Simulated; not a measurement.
Given:

```
CELL_PARAMETERS angstrom
      3.75340     0.00000     0.00000
     -1.87670     3.25054     0.00000
      0.00000     0.00000    16.11973
ATOMIC_POSITIONS crystal
  Ga 0.33333 0.66667 0.67457
  Ga 0.66667 0.33333 0.17457
  Ga 0.66667 0.33333 0.32543
  Ga 0.33333 0.66667 0.82543
  Se 0.33333 0.66667 0.10272
  Se 0.66667 0.33333 0.60272
  Se 0.66667 0.33333 0.89728
  Se 0.33333 0.66667 0.39728
```

No spin polarisation.

Method: r2SCAN+rVV10, spin-orbit coupling left out, earlier PAW set. Γ-centred 10×10×2 mesh, Fermi–Dirac width 0.05 eV.

**Question.** What is the computed space group?

**Answer.** P6_3/mmc (No. 194).

**Question.** Estimate the band gap.

**Answer.** 1.47 eV.

Whether these cells are dynamically stable was not tested. The cell was made from InSe by this change: In → Ga.
